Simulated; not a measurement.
Base system: HgTe in the zinc blende structure (space group F-43m, No. 216; a = 6.510 Å).

Calculations: PBEsol/PAW, without spin-orbit coupling.

One change was made to it. Results:

```
quantity                base    after
-------------------  -------  -------
lattice parameter a  6.510 Å  6.426 Å
band gap                zero     zero
```

**Question.** Name the change that was made.
A. pressure 1.8 GPa
B. pressure −2 GPa
C. pressure 45 GPa

**Answer.** A, pressure 1.8 GPa. For comparison, the lattice parameter a in the other runs: pressure −2 GPa gives 6.631 Å; pressure 45 GPa gives 5.713 Å.

A case with no gap was solved on a k-mesh chosen for an insulator, which is coarse for it. With Hg and Te present, leaving out spin-orbit coupling can change the band edges. Load acts through the strain it causes; cell and atoms are relaxed under it. Whether these cells are dynamically stable was not tested. Tetrahedral semiconductors of this kind turn to denser phases somewhere between about 1 and 50 GPa; those were not computed, so compressed cells here can lie past the real transition. All final runs are without spin polarisation. The zero gap is a property of zinc blende HgTe: it is a semimetal with an inverted band order, whose bands touch at Γ by cubic symmetry.
